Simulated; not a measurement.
A structure of (CdO)8/(HfC)8 rock salt (110) superlattice on HfC off equilibrium:

```yaml
crystal:
  lattice:
    - [3.28933, 0.00000, 0.00000]
    - [0.00000, 4.65063, 0.00000]
    - [0.00000, 0.00000, 26.93997]
  atoms:
    - { symbol: Cd, position: [0.00000, 0.00000, 0.00000] }
    - { symbol: O, position: [0.00000, 0.50000, 0.00000] }
    - { symbol: Cd, position: [0.50000, 0.50000, 0.06395] }
    - { symbol: O, position: [0.50000, 0.00000, 0.06395] }
    - { symbol: Cd, position: [0.00000, 0.00000, 0.12790] }
    - { symbol: O, position: [0.00000, 0.50000, 0.12790] }
    - { symbol: Cd, position: [0.50000, 0.50000, 0.19185] }
    - { symbol: O, position: [0.50000, 0.00000, 0.19185] }
    - { symbol: Cd, position: [0.00000, 0.00000, 0.25580] }
    - { symbol: O, position: [0.00000, 0.50000, 0.25580] }
    - { symbol: Cd, position: [0.50000, 0.50000, 0.31975] }
    - { symbol: O, position: [0.50000, 0.00000, 0.31975] }
    - { symbol: Cd, position: [0.00000, 0.00000, 0.38370] }
    - { symbol: O, position: [0.00000, 0.50000, 0.38370] }
    - { symbol: Cd, position: [0.50000, 0.50000, 0.44766] }
    - { symbol: O, position: [0.50000, 0.00000, 0.44766] }
    - { symbol: Hf, position: [0.00000, 0.00000, 0.51016] }
    - { symbol: C, position: [0.00000, 0.50000, 0.51016] }
    - { symbol: Hf, position: [0.50000, 0.50000, 0.57120] }
    - { symbol: C, position: [0.50000, 0.00000, 0.57120] }
    - { symbol: Hf, position: [0.00000, 0.00000, 0.63225] }
    - { symbol: C, position: [0.00000, 0.50000, 0.63225] }
    - { symbol: Hf, position: [0.50000, 0.50000, 0.69330] }
    - { symbol: C, position: [0.50000, 0.00000, 0.69330] }
    - { symbol: Hf, position: [0.00000, 0.00000, 0.75435] }
    - { symbol: C, position: [0.00000, 0.50000, 0.75435] }
    - { symbol: Hf, position: [0.50000, 0.50000, 0.81540] }
    - { symbol: C, position: [0.50000, 0.00000, 0.81540] }
    - { symbol: Hf, position: [0.00000, 0.00000, 0.87645] }
    - { symbol: C, position: [0.00000, 0.50000, 0.87645] }
    - { symbol: Hf, position: [0.50000, 0.50000, 0.93750] }
    - { symbol: C, position: [0.50000, 0.00000, 0.93750] }
```

Computed with PBE (plane waves to 420 eV, PAW). Scalar-relativistic, without spin–orbit coupling. Its k-point mesh 11×8×2, Fermi–Dirac width 0.05 eV.

Task: What forces act on the atoms (eV/Å, in the order given), and what is the pressure?

Result: 
| atom | Fx | Fy | Fz |
|---|---|---|---|
| Cd1 | 0.000 | 0.000 | 0.063 |
| O2 | 0.000 | 0.000 | -1.244 |
| Cd3 | 0.000 | 0.000 | 0.746 |
| O4 | 0.000 | 0.000 | 0.048 |
| Cd5 | 0.000 | 0.000 | 0.164 |
| O6 | 0.000 | 0.000 | -0.276 |
| Cd7 | 0.000 | 0.000 | 0.083 |
| O8 | 0.000 | 0.000 | -0.019 |
| Cd9 | 0.000 | 0.000 | -0.083 |
| O10 | 0.000 | 0.000 | 0.019 |
| Cd11 | 0.000 | 0.000 | -0.164 |
| O12 | 0.000 | 0.000 | 0.276 |
| Cd13 | 0.000 | 0.000 | -0.746 |
| O14 | 0.000 | 0.000 | -0.048 |
| Cd15 | 0.000 | 0.000 | -0.063 |
| O16 | 0.000 | 0.000 | 1.244 |
| Hf17 | 0.000 | 0.000 | -0.209 |
| C18 | 0.000 | 0.000 | 0.969 |
| Hf19 | 0.000 | 0.000 | -0.375 |
| C20 | 0.000 | 0.000 | -0.937 |
| Hf21 | 0.000 | 0.000 | 0.354 |
| C22 | 0.000 | 0.000 | -0.061 |
| Hf23 | 0.000 | 0.000 | 0.047 |
| C24 | 0.000 | 0.000 | -0.094 |
| Hf25 | 0.000 | 0.000 | -0.047 |
| C26 | 0.000 | 0.000 | 0.094 |
| Hf27 | 0.000 | 0.000 | -0.354 |
| C28 | 0.000 | 0.000 | 0.061 |
| Hf29 | 0.000 | 0.000 | 0.375 |
| C30 | 0.000 | 0.000 | 0.937 |
| Hf31 | 0.000 | 0.000 | 0.209 |
| C32 | 0.000 | 0.000 | -0.969 |

Pressure: 2.23 GPa.
